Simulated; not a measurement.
SnSe2 on SnSe2 on SnSe2 (SnSe2 octahedral (1T); facing Se atop Se, which symmetry holds and which is mostly a maximum against sliding), space group P-3m1.

```xyz
9
Lattice="3.8239 0.0000 0.0000 -1.9119 3.3116 0.0000 0.0000 0.0000 33.7400" Properties=species:S:1:pos:R:3 pbc="T T T"
Se     1.9119     1.1039     8.3428
Sn     0.0000     0.0000     9.9441
Se     0.0000     2.2077    11.5449
Se     0.0000     2.2077    15.2688
Sn     0.0000     0.0000    16.8700
Se     1.9119     1.1039    18.4712
Se     1.9119     1.1039    22.1951
Sn     0.0000     0.0000    23.7959
Se     0.0000     2.2077    25.3972
```

Method: PBE+D3(BJ) (plane waves to 420 eV, PAW). Scalar-relativistic, without spin–orbit coupling. Its k-point mesh 9×9×1, Fermi–Dirac width 0.01 eV. A dipole correction is on.

### Question
List the levels next to the gap at Γ, from the top of the valence band (the highest level on the sampled k-points, which lies off Γ; the table ends after a fixed count of bands, which can cut a degenerate set).

### Answer
```tsv
band	E − E_v (eV)
v4	-0.102
v3	-0.102
v2	-0.077
v1	-0.077
c1	1.280
c2	1.658
c3	2.011
c4	3.045
```
